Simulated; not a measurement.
# Carrier properties of KNbO₃ under load (space group Pm-3m)

Given:

```
CELL_PARAMETERS angstrom
      3.95361     0.00000     0.00000
      0.00000     3.95361     0.00000
      0.00000     0.00000     3.95361
ATOMIC_POSITIONS crystal
  K  0.00000 0.00000 0.00000
  Nb 0.50000 0.50000 0.50000
  O  0.00000 0.50000 0.50000
  O  0.50000 0.00000 0.50000
  O  0.50000 0.50000 0.00000
```

Level of theory: PBEsol with spin-orbit coupling, rigid bands (plane waves, PAW). Condition of this run: hydrostatic pressure 5 GPa (the target of the relaxation). How the cell was made: cell and atoms relaxed with PBEsol, then loaded as said.

```
Item                                                                                                                                                         Result
---------------------------------------------------------------------------------------------------------------------------------------  --------------------------
band gap                                                                                                                                                    1.53 eV
electron conductivity mass (300 K, dilute)                                                                                                                  0.45 mₑ
hole conductivity mass (300 K, dilute)                                                                                                                      1.96 mₑ
effective density of states N_c (300 K)                                                                                                                 2.5e19 cm⁻³
effective density of states N_v (300 K)                                                                                                                 3.9e20 cm⁻³
density-of-states mass, electrons                                                                                                                           1.00 mₑ
density-of-states mass, holes                                                                                                                                6.3 mₑ
Seebeck coefficient, n-type 1e19 cm⁻³, 300 K                                                                                                              -344 μV/K
best n-type power factor at 300 K for τ = 10 fs (best axis; densities from 1e16 to 1e21 cm⁻³ tried, whether or not they can be reached)  25 μW/(cm·K²) at 3e20 cm⁻³
Seebeck coefficient, p-type 1e19 cm⁻³, 300 K                                                                                                               551 μV/K
```

Rigid bands; masses and Seebeck coefficients take one relaxation time τ for all states and one kind of carrier; polarons and phonon drag are left out.

KNbO3 under load (space group Pm-3m): a high-temperature phase held by its symmetry.
